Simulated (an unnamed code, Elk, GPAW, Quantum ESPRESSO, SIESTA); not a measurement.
**CuNiO2 (C2/m, 4 atoms in the cell) computed with different codes at matched settings**

Self-consistent single point, at a second geometry (lattice scaled by 0.98). First geometry:

```xyz
4
Lattice="2.7060 -1.4113 0.0000 2.7060 1.4113 0.0000 -2.6848 0.0000 4.9293" Properties=species:S:1:pos:R:3 pbc="T T T"
Cu     0.0000     0.0000     0.0000
Ni    -1.3424     0.0000     2.4646
O      2.3684     0.0000     1.3245
O      0.3588     0.0000     3.6048
```
Moments meant for the start (each program seeds them in its own way; μB, in the order of the atoms Cu Ni O O): 1.0 2.0 0.0 0.0.

Shared settings, as the unnamed code writes them: kpoints.mp_grid.grid = 8 8 4; scf.occupations.method = fermi_dirac; scf.occupations.width = 0.01 Ry. Potentials and cutoffs stand in the table.

```tsv
code	model	ΔF from the first geometry (meV/atom)	pressure (GPa)	largest force (eV/Å)	size of the net moment (μB/atom)	cutoff
Quantum ESPRESSO	LDA (PZ), GBRV 1.5 ultrasoft (LDA) pseudopotentials	-13.4	2.08	0.871	0.23	50 Ry
SIESTA	LDA PW92, numerical atomic orbitals DZP, PseudoDojo LDA standard norm-conserving potentials (rewritten from UPF to PSML)	-24.6	-0.02	1.074	0.25	grid 350 Ry
unnamed code	LDA (PW92), PAW files made with PBE	-17.5	0.88	0.813	0.24	default
Elk	LDA (PW92), all-electron FP-LAPW, Elk's shipped species files, default APW+lo basis	-18.9	–	–	0.24	rgkmax 7
GPAW	LDA (Perdew-Wang 92), GPAW PAW datasets LDA (gpaw-data 1.0.1)	-6.3	–	0.924	0.24	900 eV
```

A dash marks a value that a program does not give, or that is left out as unsure.

On the unnamed code's run: with one Ni atom in the cell, all Ni moments are parallel to each other. The small moment on Cu, started parallel to that of Ni, ends opposite to it (at the first geometry, -0.18 μB on Cu and 1.01 μB on Ni). The program warned that a starting moment was not kept.

The spread over the programs that give each value: ΔF from the first geometry within 18.3 meV/atom; pressure within 2.10 GPa; largest force within 0.261 eV/Å; size of the net moment within 0.02 μB/atom.

SIESTA uses small atom-centred bases, whose incompleteness enters pressures, forces and empty levels differently from a plane-wave cutoff. Elk treats all electrons, but the usual bases taken here (sphere radii, linearisation, local orbitals, empty states) were not tested for convergence, so the values are no reference for the others. The unnamed code's pressure is given at a fixed set of plane waves, as the other plane-wave codes print theirs; with its correction for the finite basis it is 1.55 GPa (the shift of 0.67 GPa shows how far the cutoff is from converged). The pressure of GPAW is left out: its cutoff lies under the one at which its stress was checked. The same LDA comes in different parametrisations, which differ slightly. In the pressure, SIESTA (by 1.49) lies more than 1 GPa from the median of the plane-wave programs. In the force vectors, SIESTA (by 0.271) lies more than 0.08 eV/Å from the median of the plane-wave programs.

The starting cell comes from a database of computed structures (which also holds hypothetical and non-ambient phases and stackings), without a prior relaxation at this level. Its lattice was rescaled by a random factor within 2.5 % of one. For this run, on top of that: lattice scaled by 0.98.

Keys are those of the unnamed code.
